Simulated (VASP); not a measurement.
# TiN: transverse stress against strain

TiN (rock salt, Fm-3m, 9.105 Å³/atom and stress up to 0.08 GPa in the relaxed cell, cube axes along x, y and z) under a strain ε along a cube axis (axis z), the other axes held. LDA in VASP (plane waves, PAW), 600 eV, 18×18×18 Γ-centred mesh, Methfessel-Paxton smearing 0.10 eV; ions are relaxed, or left where forces stay under 0.02 eV/Å, within the symmetry of each cell. Stress is positive for a compressed cell.

Here s stands for strain and y for stress xx.

| strain (%) | stress xx (GPa) |
|---|---|
| -1.50 | 1.90 |
| -1.00 | 1.22 |
| -0.50 | 0.56 |
| 0.00 | -0.08 |
| 0.50 | -0.72 |
| 1.00 | -1.36 |
| 1.50 | -2.01 |
| 3.00 | ? |

**Question.** Fit y against s with a straight line, and predict the withheld value at s = 3.00.

**Answer.** Means: s 0, y -0.070. About the means, the sum of products is -9.0850 and the sum of squares of s is 7.0000; the slope is their ratio. Least squares gives y = -0.070 - 1.2979·s. Residuals (row less fit): 0.023, -0.008, -0.019, -0.010, -0.001, 0.008, 0.007; standard error 0.015 (degrees of freedom: 5). The slope gives the elastic constant C12 = about 130 GPa. At the withheld row, y = -0.070 - 1.2979 × 3.0 = -3.964 GPa. The calculation gives -3.87 GPa, 0.094 GPa above the prediction (1.6 % of the range of y, the withheld row included). The row lies outside the fitted rows, so this is an extrapolation. From the scatter of the fitted rows alone, a prediction at this place has a standard error of 0.024 GPa, so the miss is 3.9 times that.

A polynomial of degree 2 through the 12 other runs of the series gives -3.86 there, so most of the miss is curvature that the fit leaves out. In a metal these values are sensitive to mesh and smearing; energies are taken to zero smearing, stresses follow the free energy. The runs aren't spin-polarised. For TiN: the electron count is odd and the run is not spin-polarised, which forces a metal. Rows are the converged runs of the series near zero and its far end, less any whose ions stayed unrelaxed beside relaxed ones; series whose fitted rows scatter by over a few per cent of the range, as at a crossing or softening among them, aren't shown in this form. Most that stay on the fit to the last digits aren't either.
